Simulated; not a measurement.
**A computed series for ZrSi2: point defects**

Consider a 12-atom supercell of ZrSi₂ (space group Cmcm, No. 63) at its relaxed geometry.

```xyz
12
Lattice="1.8443 -7.4292 0.0000 3.6887 0.0000 -3.6668 3.6887 0.0000 3.6668" Properties=species:S:1:pos:R:3 pbc="T T T"
Si     5.5330    -6.6606    -0.9167
Si     5.5330    -6.6606     2.7501
Si     3.6887    -0.7686     0.9167
Si     3.6887    -0.7686    -2.7501
Si     3.6887    -3.7117     2.7501
Si     3.6887    -3.7117    -0.9167
Si     5.5330    -3.7175    -2.7501
Si     5.5330    -3.7175     0.9167
Zr     5.5330    -1.5726    -0.9167
Zr     1.8443    -1.5726    -0.9167
Zr     3.6887    -5.8566     0.9167
Zr     7.3773    -5.8566     0.9167
```

One neutral defect a cell, atoms relaxed at fixed cell. The crystal has two inequivalent Si sites; the vacancy, P and Pb are all placed at the first Si atom listed above.

Computed with r2SCAN, without spin-orbit coupling.

```tsv
change	largest displacement of a host atom from its site in the perfect cell	pressure
perfect supercell	–	0.0 GPa
Si on a Zr site (antisite), symmetric start	0.08 Å	1.5 GPa
Si vacancy	[?]	[?]
H interstitial (started 1.82 Å from the nearest host atom), symmetric start	0.06 Å	2.8 GPa
P on a Si site	[?]	-0.9 GPa
Pb on a Si site	0.20 Å	9.7 GPa
```

Complete the table.


- Si vacancy, largest displacement of a host atom from its site in the perfect cell: 0.27 Å
- Si vacancy, pressure: -2.6 GPa
- P on a Si site, largest displacement of a host atom from its site in the perfect cell: 0.05 Å

In so small a cell the defect repeats every few ångströms: this is an ordered compound, not a dilute defect. Defects with a symmetric start kept the site's symmetry and may sit on a saddle; the others started slightly shaken. The final runs are not spin-polarised.
